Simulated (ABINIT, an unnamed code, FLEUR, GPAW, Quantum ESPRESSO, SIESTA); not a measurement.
**One structure in several programs: MgH2 (P1, 6 atoms in the cell)**

Self-consistent single point, at a second geometry (atoms moved at random). First geometry:

```xyz
6
Lattice="4.5200 0.0000 0.0000 0.0000 4.5200 0.0000 0.0000 0.0000 3.0200" Properties=species:S:1:pos:R:3 pbc="T T T"
Mg     0.0000     0.0000     0.0000
Mg     2.2600     2.2600     1.5100
H      1.3741     1.3741     0.0000
H      3.6341     0.8859     1.5100
H      0.8859     3.6341     1.5100
H      3.1459     3.1459     0.0000
```

Second geometry:
```
MgH2
1.0
    4.52000     0.00000     0.00000
    0.00000     4.52000     0.00000
    0.00000     0.00000     3.02000
Mg H
2 4
Direct
  0.99144   0.97813   0.00052
  0.50929   0.49273   0.50867
  0.31766   0.30410   0.01089
  0.79493   0.21045   0.49751
  0.20009   0.80584   0.49365
  0.68660   0.70875   0.98875
```

Shared settings, as the unnamed code writes them: kpoints.mp_grid.grid = 5 5 7; scf.occupations.method = fermi_dirac; scf.occupations.width = 0.01 eV. Potentials and cutoffs stand in the table.

```
code                                                                                                                                model  ΔF from the first geometry (meV/atom)  pressure (GPa)  largest force (eV/Å)  gap on the mesh (eV)           cutoff
----------------  -----------------------------------------------------------------------------------------------------------------------  -------------------------------------  --------------  --------------------  --------------------  ---------------
FLEUR                                                                        PBE, all-electron FLAPW (FLEUR), scalar-relativistic valence                                   15.8               –                 0.737                 3.800  Kmax 4.4 1/bohr
ABINIT                                                           PBE, norm-conserving pseudopotentials (PseudoDojo nc-sr-05 PBE standard)                                   15.9            0.31                 0.735                 3.795            42 Ha
SIESTA            GGA PBE, numerical atomic orbitals DZP, PseudoDojo PBE standard norm-conserving potentials (rewritten from UPF to PSML)                                   16.1            1.20                 0.758                 3.744      grid 350 Ry
Quantum ESPRESSO                                                                           PBE, GBRV 1.5 ultrasoft (PBE) pseudopotentials                                   15.8            0.25                 0.735                 3.799            40 Ry
unnamed                                                                                                            PBE, default PAW files                                   15.8            0.15                 0.736                 3.803          default
GPAW                                                                                         PBE, GPAW PAW datasets PBE (gpaw-data 1.0.1)                                   15.8            0.21                 0.739                 3.804           850 eV
```

Size of the force on each atom (eV/Å): Sizes of forces hide their directions.

```json
[
 {"code": "FLEUR", "Mg1": "0.719", "Mg2": "0.492", "H3": "0.305", "H4": "0.737", "H5": "0.116", "H6": "0.238"},
 {"code": "ABINIT", "Mg1": "0.720", "Mg2": "0.492", "H3": "0.307", "H4": "0.735", "H5": "0.117", "H6": "0.237"},
 {"code": "SIESTA", "Mg1": "0.758", "Mg2": "0.490", "H3": "0.292", "H4": "0.724", "H5": "0.106", "H6": "0.222"},
 {"code": "Quantum ESPRESSO", "Mg1": "0.717", "Mg2": "0.490", "H3": "0.305", "H4": "0.735", "H5": "0.116", "H6": "0.237"},
 {"code": "unnamed code", "Mg1": "0.715", "Mg2": "0.489", "H3": "0.303", "H4": "0.736", "H5": "0.117", "H6": "0.238"},
 {"code": "GPAW", "Mg1": "0.717", "Mg2": "0.491", "H3": "0.303", "H4": "0.739", "H5": "0.117", "H6": "0.239"}
]
```

A dash marks a value that a program does not give, or that is left out as unsure.

Gaps are read on the mesh.

The spread over the programs that give each value: ΔF from the first geometry within 0.3 meV/atom; pressure within 1.05 GPa; largest force within 0.023 eV/Å; gap on the mesh within 0.060 eV.

SIESTA uses small atom-centred bases, whose incompleteness enters pressures, forces and empty levels differently from a plane-wave cutoff. FLEUR treats all electrons, but the usual bases taken here (sphere radii, linearisation, local orbitals, empty states) were not tested for convergence, so the values are no reference for the others. The unnamed code's pressure is given at a fixed set of plane waves, as the other plane-wave codes print theirs; with its correction for the finite basis it is 0.27 GPa.

The starting cell has typed, rounded lattice constants, without a prior relaxation at this level. For this run, on top of that: atoms moved at random.

Left out of this page: CP2K (unsound by tests on forces, stress, charge or solver warnings).

Keys are those of the unnamed code.
